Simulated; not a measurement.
**A computed series for MnSi: response to strain**

Base system: MnSi (space group P2_13, No. 198; a = 4.518 Å; ferromagnetic). Axes: x, y, z lie along the cube axes.

Strains are applied to the cell and any free atomic positions relax; under biaxial strain the out-of-plane vector relaxes too; under stress the whole cell relaxes.

Level of theory: DFT with PBE, PAW potentials and a 420 eV plane-wave cutoff, no spin-orbit coupling.

Notes on the quantities. pressure: mean of the normal stresses, compression positive; energy relative to the base: free energy F.

| variant | space group | pressure | energy relative to the base |
|---|---|---|---|
| base | P2_13 (No. 198) | 0.0 GPa | 0 meV/atom |
| biaxial strain −2.07 %, plane normal [110], relaxed out of plane | P2_1 (No. 4) | 6.6 GPa | +14 meV/atom |
| biaxial strain +0.75 %, plane normal [110], relaxed out of plane | P2_1 (No. 4) | -2.2 GPa | +1.8 meV/atom |
| uniaxial strain ε_yy = −3.79 % | P2_12_12_1 (No. 19) | 8.8 GPa | +22 meV/atom |
| uniaxial strain ε_yy = −2.45 % | P2_12_12_1 (No. 19) | 5.5 GPa | +8.9 meV/atom |
| uniaxial strain ε_zz = −3.51 % | P2_12_12_1 (No. 19) | 8.1 GPa | +19 meV/atom |
| uniaxial stress, 0.5 GPa compression along z | P2_12_12_1 (No. 19) | – | 0.0 meV/atom |

Other magnetic orders, which the real material may have, were not ruled out. Without a gap, meshes like the base's 10×10×10 leave anisotropic stresses uncertain by several tenths of a GPa, and small strain energies with them. Beyond what the load breaks, stability against distortions was not tested.
